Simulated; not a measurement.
The reference is ZrSe₂ in the CdI2 type structure (space group P-3m1, No. 164; layered, stacked along the Cartesian z axis; relaxed with 0.1 eV smearing).

```
CELL_PARAMETERS angstrom
      3.65997     0.00000     0.00000
     -1.82999     3.16963     0.00000
      0.00000     0.00000     5.84091
ATOMIC_POSITIONS crystal
  Zr 0.00000 0.00000 0.00000
  Se 0.33333 0.66667 0.27538
  Se 0.66667 0.33333 0.72462
```

Cartesian axes are those of the cell as printed.

The values are results of PBEsol-D3(BJ) (plane waves to 420 eV, PAW, no spin-orbit coupling), earlier PAW set, not measurements.

For the base:

The volume per atom is 22.59 Å³.

It is then changed as follows: uniaxial stress, 2 GPa compression along z; all other stress components relax to zero.

Problem. How does this affect the volume per atom?

Solution. The volume per atom falls by 0.363 Å³, from 22.59 Å³ to 22.22 Å³.

Problem. What happens to the energy relative to the base?

Solution. The energy goes up by 3.0 meV/atom.

Load acts through the strain it causes; cell and atoms are relaxed under it. Beyond what the load breaks, stability against distortions was not tested. The final runs are not spin-polarised.

The program is a code for electronic structure.
